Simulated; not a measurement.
wurtzite GaAs, (0001) cell, strained to GaAs -1.0% (GaAs held in this type, which need not be the stable form; held in plane at the lattice of GaAs strained by -1 %): strain -1.00 and -1.00 % in plane, +0.35 % along the normal after relaxing.

```yaml
crystal:
  lattice:
    - [4.00909, 0.00000, 0.00000]
    - [-2.00454, 3.47197, 0.00000]
    - [0.00000, 0.00000, 6.69721]
  atoms:
    - { symbol: Ga, position: [0.33333, 0.66667, 0.00183] }
    - { symbol: As, position: [0.33333, 0.66667, 0.37417] }
    - { symbol: Ga, position: [0.66667, 0.33333, 0.50183] }
    - { symbol: As, position: [0.66667, 0.33333, 0.87417] }
```

Values marked by level come from PBE (plane waves to 420 eV, PAW); HSE06 (plane waves to 420 eV, PAW); HSE06 with spin-orbit coupling (plane waves to 420 eV, PAW). Geometries and values that name no level are of the first. Values not marked SOC have no spin–orbit coupling; PBE gaps are too small against experiment. Its k-point mesh 6×6×3, Fermi–Dirac width 0.01 eV. HSE06 ran on meshes of its own (6×6×3); its edges and gaps are taken over the mesh and over extra points off it, mostly where PBE has its edges.

All levels ran on one geometry.

| level | mesh | gap (eV) | valence edge over the mean potential (eV) | conduction edge (eV) |
|---|---|---|---|---|
| HSE06 | 6×6×3 | 1.09 | 1.44 | 2.53 |
| HSE06+SOC | 6×6×3 | 0.97 | 1.56 | 2.53 |
